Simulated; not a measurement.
The reference is LiCl in the rock salt structure (space group Fm-3m, No. 225; a = 5.1504 Å). Axes: x, y, z lie along the cube axes.

Computed with PBE, scalar-relativistic without spin-orbit coupling.

Base values:

```
Property    Value
--------  -------
Band gap  6.26 eV
```

Modification: tensor shear ε_xy = +0.29 % (engineering shear γ = 0.0058); the atoms relax in the strained cell.

Task: Estimate the effect on the stress.

Result: The stress (xx, yy, zz, yz, xz, xy; compression positive) comes out as (0.00, 0.00, 0.00, 0.00, 0.00, -0.14) GPa.

Task: What happens to the band gap?

Result: The band gap decreases by 0.02 eV (6.26 eV → 6.24 eV).

No phonon test of stability was made.
